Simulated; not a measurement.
TaC, response to strain

The parent structure is TaC in the rock salt structure (space group Fm-3m, No. 225; a = 4.462 Å).

Strains are applied to the cell and any free atomic positions relax.

Method: r2SCAN (PAW, spin-orbit coupling left out).

| isotropic strain (%) | pressure (GPa) |
|---|---|
| -1.01 | 11.0 |
| -0.18 | ? |
| 0 | 0.0 |
| 0.6 | -5.9 |
| 2.92 | -24.4 |
| 4.74 | -35.2 |

Problem. Fit P = P₀ − Bδ + Cδ² with δ = (1 + ε)³ − 1 to the rows shown and predict the withheld row.

Solution. Least squares on the printed values gives P₀ = 0.2 GPa, B = 335 GPa, C = 662 GPa (largest residual 0.3 GPa); this predicts 2.0 GPa, and the run gives 1.9 GPa, in agreement.

Whether these cells are dynamically stable was not tested. All final runs are without spin polarisation. An odd electron count without spin: TaC.
